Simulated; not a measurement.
N vacancy in metastable rock-salt NbN (start: the N site; 64-site cell, 4×4×4 shifted sampling), N-rich (Δμ(N) = 0.00 eV; only phases computed here count, gases as isolated molecules at 0 K). Level of theory: PBE, PAW (plane waves to 420 eV). In charge state 0 (not spin-polarised) the formation energy is 0.97 eV. The crystal has 4.63 × 10^22 N sites per cm³.

Estimate the equilibrium concentration at 1300 K in the dilute limit, with μ(N) held at this 0 K value and leaving out vibrational entropy and degeneracy.

kT = 0.1120 eV; c = N exp(−E_f / kT) = 4.63 × 10^22 × exp(−8.7) ≈ 8 × 10^18 cm^-3. An error of 0.2 eV in E_f moves this by a factor of 6. In real N2 gas at 1300 K and ordinary pressure, μ(N) lies well below its 0 K value, which lowers E_f and gives far more vacancies than this.
